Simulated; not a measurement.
**HfN: strain tensor (xx, yy, zz, yz, xz, xy) = (−0.21, −1.08, +0.43, −1.55, −1.38, +0.69) %**

Consider HfN in the rock salt structure (space group Fm-3m, No. 225; a = 4.525 Å). Axes: x, y, z lie along the cube axes.

One thing is altered: the symmetric strain tensor [-0.0021 0.0069 -0.0138; 0.0069 -0.0108 -0.0155; -0.0138 -0.0155 0.0043]; the atoms relax in the strained cell.

The values are results of r2SCAN (plane waves to 500 eV, PAW, no spin-orbit coupling), not measurements. k-mesh 18×18×18 (Γ-centred); smearing 0.05 eV (Fermi–Dirac).

The volume per atom decreases by 0.11 Å³ to 11.48 Å³ and the shortest interatomic distance decreases by 0.046 bohr to 4.230 bohr. The energy goes up by 12 meV/atom and the pressure (mean of the normal stresses, compression positive) goes from zero to 2.8 GPa. The band gap stays zero and the stress (xx, yy, zz, yz, xz, xy; compression positive) amounts to (2.3, 6.8, -0.7, 4.0, 3.5, -1.7) GPa (rough).

Cost of the whole job for the changed cell (relaxation, final SCF and bands): about 6 core-minutes (a rough figure).

Without a gap, meshes like the base's 18×18×18 leave anisotropic stresses uncertain by several tenths of a GPa, and small strain energies with them. No phonon test of stability was made. The final runs are not spin-polarised. An odd electron count without spin: HfN.

The program is a code for electronic structure.
